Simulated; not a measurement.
## Pd: response to strain

Base system: Pd in the fcc (Cu type) structure (space group Fm-3m, No. 225; a = 3.841 Å; relaxed with 0.1 eV smearing). Axes: x, y, z lie along the cube axes.

Strains are applied to the cell and any free atomic positions relax; under biaxial strain the out-of-plane vector relaxes too.

The values are results of LDA (PAW; 420 eV plane waves; no spin-orbit coupling), not measurements.

Notes on the quantities. energy relative to the base: free energy F.

| case | out-of-plane strain | energy relative to the base | shortest interatomic distance |
|---|---|---|---|
| base | – | 0 meV/atom | 2.716 Å |
| biaxial strain −3.00 %, plane normal [001], relaxed out of plane | +4.41 % | +17 meV/atom | 2.635 Å |
| biaxial strain −2.50 %, plane normal [001], relaxed out of plane | +3.68 % | (withheld) | 2.648 Å |
| biaxial strain −2.00 %, plane normal [001], relaxed out of plane | +2.94 % | +7.2 meV/atom | 2.662 Å |
| biaxial strain −1.50 %, plane normal [001], relaxed out of plane | +2.20 % | +3.9 meV/atom | (withheld) |
| biaxial strain −1.00 %, plane normal [001], relaxed out of plane | +1.47 % | +1.7 meV/atom | 2.689 Å |
| biaxial strain −0.50 %, plane normal [001], relaxed out of plane | +0.74 % | +0.4 meV/atom | 2.703 Å |
| biaxial strain +0.50 %, plane normal [001], relaxed out of plane | -0.74 % | +0.4 meV/atom | 2.713 Å |
| biaxial strain +1.50 %, plane normal [001], relaxed out of plane | -2.23 % | +3.2 meV/atom | 2.707 Å |
| biaxial strain +2.50 %, plane normal [001], relaxed out of plane | -3.74 % | +8.2 meV/atom | (withheld) |

Task: What belongs in the blanks?

Result: 
- biaxial strain −2.50 %, plane normal [001], relaxed out of plane, energy relative to the base: +12 meV/atom
- biaxial strain −1.50 %, plane normal [001], relaxed out of plane, shortest interatomic distance: 2.676 Å
- biaxial strain +2.50 %, plane normal [001], relaxed out of plane, shortest interatomic distance: 2.701 Å

No phonon test of stability was made. The final runs are not spin-polarised.
